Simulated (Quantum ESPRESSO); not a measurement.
Worked example: self-consistent single point of ZrS2 (P-3m1, 3 atoms in the cell) in Quantum ESPRESSO.

Method of the run: LDA (PZ), GBRV 1.5 ultrasoft (LDA) pseudopotentials (plane waves; Quantum ESPRESSO).

```yaml
crystal:
  lattice:
    - [3.76484, 0.00000, 0.00000]
    - [-1.88242, 3.26045, 0.00000]
    - [0.00000, 0.00000, 6.16130]
  atoms:
    - { symbol: Zr, position: [0.00000, 0.00000, 0.00000] }
    - { symbol: S, position: [0.66667, 0.33333, 0.76209] }
    - { symbol: S, position: [0.33333, 0.66667, 0.23791] }
```

Reference input (self-consistent single point, DFT, PBE, plane waves, SSSP 1.1.2 efficiency (PBE) pseudopotentials): ecutwfc = 40 Ry; ecutrho = 320 Ry; occupations = fixed; potentials = {Zr: Zr_pbe_v1.uspp.F.UPF, S: s_pbe_v1.4.uspp.F.UPF}; K_POINTS = automatic 8 8 5 0 0 0; nbnd = 18; conv_thr = 1e-10 Ry. This run's input differs from it in these lines:

```diff
@@ -23,4 +23,4 @@
 ATOMIC_SPECIES
-Zr    91.2240  Zr_pbe_v1.uspp.F.UPF
-S     32.0600  s_pbe_v1.4.uspp.F.UPF
+Zr    91.2240  zr_lda_v1.uspp.F.UPF
+S     32.0600  s_lda_v1.4.uspp.F.UPF
 ATOMIC_POSITIONS {angstrom}
```

Log, with long lists cut:

```
     Self-consistent Calculation

     iteration #  1     ecut=    40.00 Ry     beta= 0.70

     Threshold (ethr) on eigenvalues was too large:
     Diagonalizing with lowered threshold

     negative rho (up, down):  6.256E-02 0.000E+00

     total energy              =    -147.71098139 Ry
     estimated scf accuracy    <       0.21990879 Ry

     iteration #  2     ecut=    40.00 Ry     beta= 0.70

     negative rho (up, down):  6.254E-02 0.000E+00

     total energy              =    -147.63310098 Ry
     estimated scf accuracy    <       0.77363316 Ry

     iteration #  3     ecut=    40.00 Ry     beta= 0.70

     negative rho (up, down):  6.297E-02 0.000E+00

     total energy              =    -147.80057028 Ry
     estimated scf accuracy    <       0.05346416 Ry

   [... 7 blocks of this kind left out ...]

     iteration # 11     ecut=    40.00 Ry     beta= 0.70

     negative rho (up, down):  6.338E-02 0.000E+00

     total energy              =    -147.80606032 Ry
     estimated scf accuracy    <          2.0E-09 Ry

     iteration # 12     ecut=    40.00 Ry     beta= 0.70

     negative rho (up, down):  6.338E-02 0.000E+00
     End of self-consistent calculation

     highest occupied, lowest unoccupied level (ev):     5.5724    6.5332

!    total energy              =    -147.80606032 Ry
     estimated scf accuracy    <          9.2E-12 Ry

     convergence has been achieved in  12 iterations

     negative rho (up, down):  6.338E-02 0.000E+00

     Forces acting on atoms (cartesian axes, Ry/au):

     atom    1 type  1   force =     0.00000000    0.00000000    0.00000000
     atom    2 type  2   force =     0.00000000    0.00000000    0.03497423
     atom    3 type  2   force =    -0.00000000    0.00000000   -0.03497423

     Total force =     0.049461     Total SCF correction =     0.000005

     negative rho (up, down):  6.338E-02 0.000E+00
          total   stress  (Ry/bohr**3)                   (kbar)     P=      -87.38
  -0.00065098   0.00000000   0.00000000          -95.76        0.00        0.00
   0.00000000  -0.00065098  -0.00000000            0.00      -95.76       -0.00
   0.00000000  -0.00000000  -0.00048005            0.00       -0.00      -70.62

   JOB DONE.
```

The run converged in 12 iterations. Against the reference run the pressure goes from -4.27 to -8.74 GPa, the largest force goes from 0.585 to 0.899 eV/Å and the gap on the mesh goes from 1.079 to 0.961 eV. The full log also holds: “c_bands:  1 eigenvalues not converged”.

The starting cell comes from a database of computed structures (which also holds hypothetical and non-ambient phases and stackings), without a prior relaxation at this level. Its lattice was rescaled by a random factor within 2.5 % of one. With a pressure of about -9 GPa the cell is away from its equilibrium volume at this level.
